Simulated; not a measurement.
Starting structure for a constructed model of the (0001) surface of hcp Mg, a pseudomorphic layer of Pd in the host's stacking (bottom of the slab: a bare face, its two planes held).

```xyz
7
Lattice="3.1990 0.0000 0.0000 -1.5995 2.7704 0.0000 0.0000 0.0000 31.5000" Properties=species:S:1:pos:R:3 pbc="T T T"
Mg     1.5995     0.9235     8.1453
Mg     0.0000     1.8470    10.7348
Mg     1.5995     0.9235    13.3244
Mg     0.0000     1.8470    15.9139
Mg     1.5995     0.9235    18.5035
Mg     0.0000     1.8470    21.0930
Pd     1.5995     0.9235    23.3547
```

Level of theory: PBE (plane waves to 420 eV, PAW).

Slab: 7 atoms, 15.2 Å thick at the start; k 13x13x1, smearing 0.1 eV, dipole-corrected; 2 atoms held, the rest relaxed; held to the start's symmetry, so lower structures may exist; no spin, no spin-orbit, no U. Held atoms (counted from 1): 1, 2.

Task: Which atoms move most when this structure relaxes, how far, and what energy is gained?

Result: the energy falls by 0.30 eV. It is one candidate, not shown to be the stable structure of the face. Moves over a fifth of the largest (Å, atoms counted from 1):

```json
[
 {"atom": "Pd7", "Δx": "0.00", "Δy": "0.00", "Δz": "-0.32"},
 {"atom": "Mg6", "Δx": "0.00", "Δy": "0.00", "Δz": "0.11"}
]
```

Path of the relaxation:

| step | E − E_final (eV) | largest force component (eV/Å) |
|---|---|---|
| 1 | 0.303 | 1.187 |
| 2 | 0.022 | 0.409 |
| 3 | 0.004 | 0.196 |
| 4 | 0.000 | 0.016 |
| 5 | 0.000 | 0.016 |
